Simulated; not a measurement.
A structure of zinc blende CdS, (110) cell, strained to Ge (CdS held in this type, which need not be the stable form; held in plane at the lattice of Ge) (the substrate's cell is 0.3 % off cubic on its mesh, so the two in-plane strains differ) off equilibrium:…

```yaml
crystal:
  lattice:
    - [4.07765, 0.00000, 0.00000]
    - [0.00000, 5.75065, 0.00000]
    - [0.00000, 0.00000, 4.29427]
  atoms:
    - { symbol: Cd, position: [0.00000, 0.00000, 0.00000] }
    - { symbol: S, position: [0.50000, 0.25000, 0.00000] }
    - { symbol: Cd, position: [0.50000, 0.50000, 0.50000] }
    - { symbol: S, position: [0.00000, 0.75000, 0.50000] }
```

All values below come from PBE (plane waves to 420 eV, PAW). Spin–orbit coupling is left out. Its k-point mesh 8×6×7, Fermi–Dirac width 0.01 eV.

Q: What forces act on the atoms (eV/Å, in the order given), and what is the pressure?

A: 
| atom | Fx | Fy | Fz |
|---|---|---|---|
| Cd1 | 0.000 | -0.326 | 0.000 |
| S2 | 0.000 | 0.326 | 0.000 |
| Cd3 | 0.000 | -0.326 | 0.000 |
| S4 | 0.000 | 0.326 | 0.000 |

Pressure: 2.09 GPa.
